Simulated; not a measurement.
Model: Si(111) 1x1 surface, 6 top atoms, 3 bilayers, bottom bilayer H-capped and fixed, every top atom capped by H; cell 11.5 x 6.6 Å; H removed to leave two neighbouring bare sites; about 7 Å thick over the host's atoms, 18 atoms held. Calculation: PBE-D3(BJ) (plane waves to 420 eV, PAW). k mesh 1 x 2 x 1. Some slab states were started with spin and the others were run without it. Slab thickness, cell and mesh are as stated and are not converged limits. All energies are electronic energies at 0 K, without vibrations. Each state was relaxed from one prepared geometry.

One H2O a cell is brought to Si(111):H with two neighbouring bare sites. Relaxed result near the molecule:

| atom | x (Å) | y (Å) | z (Å) |
|---|---|---|---|
| Si(1) | 2.031 | 3.350 | 9.843 |
| Si(16) | 5.648 | 3.345 | 9.258 |
| Si(17) | 5.750 | 1.082 | 8.679 |
| Si(18) | 3.709 | 4.443 | 8.583 |
| H(29) | 3.901 | -0.051 | 10.927 |
| O(a0) | 5.008 | 3.251 | 11.072 |
| H(a1) | 3.957 | 3.334 | 10.994 |
| H(a2) | 5.180 | 2.380 | 11.486 |

**Question.** What is the adsorption energy against the free H2O and the slab before, and how much of it is dispersion?

**Answer.** -0.89 eV (negative: bound); the D3 term gives -0.09 eV of it. Bonds to the surface: Si(16)-O(a0) 1.93 Å.
